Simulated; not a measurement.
S on the W site (S_W) in monolayer 1H WS2 (start: the W site; 48-site cell, 3×3×1 Γ-centred sampling), charge 0. Level of theory: PBE, PAW (plane waves to 420 eV).

```
Item                                                   Result
--------------------------------------------  ---------------
total energy of the defect cell               -185574.2104 eV
total energy of the perfect cell              -195062.9916 eV
μ(W) in bcc W, atoms added −1                  -10384.8208 eV
μ(S) in S8 molecule in a box, atoms added +1     -902.0501 eV
Δμ(W), W-rich                                        0.000 eV
Δμ(S), W-rich                                       -1.258 eV
```

Task: Work out the formation energy.

Result: E_f = E(defect) − E(perfect) − Σ n μ = 9488.781 − (9481.513) = 7.27 eV.
